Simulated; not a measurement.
Consider HfO$_{2}$ in the fluorite structure (space group Fm-3m, No. 225).

```
CELL_PARAMETERS angstrom
      0.00000     2.54878     2.54878
      2.54878     0.00000     2.54878
      2.54878     2.54878     0.00000
ATOMIC_POSITIONS crystal
  Hf 0.00000 0.00000 0.00000
  O  0.25000 0.25000 0.25000
  O  0.75000 0.75000 0.75000
```

Cartesian axes are those of the cell as printed.

Level of theory: Kohn–Sham DFT with the PBE functional, run with PAW and 420 eV plane waves, no SOC.

Before the change:

The shortest interatomic distance comes out as 2.207 Å and the band gap is 3.75 eV.

The change: tensor shear ε_xy = +1.43 % (engineering shear γ = 0.0286), atoms relaxed at fixed cell.

Problem. Estimate the effect on the stress, shortest interatomic distance and band gap.

Solution. The stress (xx, yy, zz, yz, xz, xy; compression positive) is (0.13, 0.13, 0.10, 0.00, 0.00, -1.86) GPa; the shortest interatomic distance falls by 0.015 Å, from 2.207 Å to 2.192 Å; the band gap remains 3.75 eV.

With Hf present, leaving out spin-orbit coupling can change the band edges. The cells carry an imposed strain or load. Stability against distortions was not tested. This is not the structure that HfO2 has at room temperature and ambient pressure.
